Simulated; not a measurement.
A set of related cells and their band gap.

Cell A: SiNF (P1), 9 atoms in the cell; this is a structure built by hand that this text hasn't matched to a measured one, k-point mesh 8×8×6 on the run's own vectors.
```xyz
9
Lattice="4.7893 0.3390 0.0346 2.6772 4.8512 0.0312 0.0796 0.0856 5.4066" Properties=species:S:1:pos:R:3 pbc="T T T"
Si     6.1803     2.5182     1.2501
Si     2.9369     2.9058     3.6398
Si     5.7734     5.2417     2.4991
N      2.0308     0.6837     1.2601
F      2.0216     3.1082     5.1393
N      3.6283     1.4291     3.6178
F      4.6344     2.6145     0.8778
F      3.9309     4.1351     3.9037
N      6.5539     3.6996     2.4710
```

Cell B: SiNF (P3m1), 3 atoms in the cell; this is a structure built by hand that this text hasn't matched to a measured one, k-point mesh 18×18×6 on the run's own vectors.
```
CELL_PARAMETERS angstrom
      2.91009     0.00000     0.00000
     -1.45505     2.52021     0.00000
      0.00000     0.00000     4.77130
ATOMIC_POSITIONS crystal
  Si 0.00000 0.00000 0.63065
  N  0.66667 0.33333 0.72511
  F  0.00000 0.00000 0.29258
```

Cell C: SiNF (Pmn2₁), 6 atoms in the cell; this is a structure built by hand that this text hasn't matched to a measured one, k-point mesh 12×8×6 on the run's own vectors.
```xyz
6
Lattice="-2.9086 0.0000 0.0000 0.0000 0.0000 -4.8460 0.0000 -5.0166 0.0000" Properties=species:S:1:pos:R:3 pbc="T T T"
Si     0.0000    -3.0601    -0.0471
N     -1.4543    -2.6052    -0.8629
F      0.0000    -4.6532     0.1023
Si    -1.4543    -1.9565    -2.4701
N      0.0000    -2.4114    -3.2858
F     -1.4543    -0.3635    -2.3207
```

Plane-wave PAW calculations with the program, its PAW set soft_1, cutoff 420 eV, 500 eV for r2SCAN. The structures are at rest with PBE+D3(BJ); other levels are single points on them. Neutral cells; Fermi-Dirac smearing of at most 0.05 eV in the solids, energies taken to zero width. The lattices are those relaxed with PBE+D3(BJ), so at other levels the solids can be strained, which adds to the spread. No structure search was made; lower ones may exist. A dispersion term ran beside these levels; it doesn't touch the electrons. Gaps are highest filled to lowest empty Kohn-Sham level on the run's k-point mesh, states of defects and surfaces included; edges off the mesh make the true gap smaller, and under 0.08 eV counts as none.

Problem. Give the band gap (eV) at the level PBE, cell by cell.

Solution. 
| system | PBE |
|---|---|
| A | 3.71 (indirect) |
| B | 4.88 (indirect) |
| C | 5.16 (direct) |

With PBE the value is lowest for A and highest for C.

Problem. And at the other levels?

Solution. 
| system | r2SCAN |
|---|---|
| A | 4.26 (indirect) |
| B | 5.56 (indirect) |
| C | 5.80 (indirect) |

With r2SCAN the value is lowest for A and highest for C.
